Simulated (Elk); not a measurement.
A self-consistent single point of GeTe (R3m, 2 atoms in the cell) with Elk.

Method: Elk 10.2.4 with PBE, all-electron FP-LAPW, Elk's shipped species files, APW+lo basis with extra local orbitals.

The change in words: lattice scaled by 0.98. Reference geometry:
```
GeTe
1.0
    2.06852     1.19426     3.63341
   -2.06852     1.19426     3.63341
    0.00000    -2.38853     3.63341
Ge Te
1 1
Cartesian
  0.00000   0.00000  10.81553
  0.00000   0.00000   5.76379
```

Reference input (self-consistent single point, DFT, PBE, all-electron FP-LAPW, Elk's shipped species files, APW+lo basis with extra local orbitals): xctype = 20; rgkmax = 7.5; stype = 0; swidth = 0.0001 Ha; ngridk = 8 8 8; gmaxvr = 14 1/bohr; nxlo = 2; lorbcnd = true; rmtscf = 0.99; lmaxi = 2; maxscl = 100. This run's input differs from it in these lines:

```diff
@@ -34,8 +34,8 @@
 scale
-  8.216875227
+  8.05253813
 
 avec
-    0.4757212299    0.2746577278    0.8356150094
-   -0.4757212299    0.2746577278    0.8356150094
-    0.0000000000   -0.5493156126    0.8356149578
+    0.4757212422    0.2746577873    0.8356149829
+   -0.4757212422    0.2746577873    0.8356149829
+    0.0000000000   -0.5493155745    0.8356149829
```

The program printed (abridged):

```
│ Self-consistent loop started │
│ Loop number : 1 │
 total energy                :     -8904.65616266
│ Loop number : 2 │
 total energy                :     -8904.60837930
RMS change in Kohn-Sham potential (target) :   0.1392290675     (  0.1000000000E-05)
Absolute change in total energy (target)   :   0.4778335717E-01 (  0.1000000000E-03)
│ Loop number : 3 │
 total energy                :     -8903.50605636
RMS change in Kohn-Sham potential (target) :   0.1205809680     (  0.1000000000E-05)
Absolute change in total energy (target)   :    1.114268779     (  0.1000000000E-03)
│ Loop number : 4 │
   [... lines left out ...]
Absolute change in total energy (target)   :   0.9153740739E-03 (  0.1000000000E-03)
│ Loop number : 13 │
 total energy                :     -8896.18081289
RMS change in Kohn-Sham potential (target) :   0.6809103256E-07 (  0.1000000000E-05)
Absolute change in total energy (target)   :   0.2339123439E-03 (  0.1000000000E-03)
│ Loop number : 14 │
 total energy                :     -8896.18080804
RMS change in Kohn-Sham potential (target) :   0.2390584779E-07 (  0.1000000000E-05)
Absolute change in total energy (target)   :   0.6333175770E-04 (  0.1000000000E-03)
Convergence targets achieved

│ Loop number : 15 │

Energies :
 Fermi                       :     0.258208853765
 total energy                :     -8896.18080542

Density of states at Fermi energy :   0.8374947454E-05
 (states/Hartree/unit cell)

Estimated indirect band gap :   0.1066023311E-01
 from k-point    114 to k-point      5
Estimated direct band gap   :   0.2117613100E-01
 at k-point      5

Charges :
 core                        :    54.00000000
 valence                     :    30.00000000
 interstitial                :    3.720382519
 muffin-tins (core leakage)
  species :    1 (Ge)
   atom    1                 :    30.35664051     (  0.3833943078E-03)
  species :    2 (Te)
   atom    1                 :    49.92297697     (  0.4661480343E-03)
 total in muffin-tins        :    80.27961748
 total calculated charge     :    83.98858001
 total charge                :    84.00000000
 error                       :   0.1141998824E-01

│ Self-consistent loop stopped │
```

The run converged in 15 iterations. The count includes the last loop, which Elk runs after its targets are met. Against the reference run the total energy goes up by 48.7 meV/atom and the gap on the mesh goes from 0.445 to 0.290 eV.

The starting cell comes from a database of computed structures (which also holds hypothetical and non-ambient phases and stackings), without a prior relaxation at this level. Its lattice was rescaled by a random factor within 2.5 % of one. For this run, on top of that: lattice scaled by 0.98. Spin-orbit coupling is off. Values depend on the basis (sphere radii, cutoffs, local orbitals), which need not be converged.
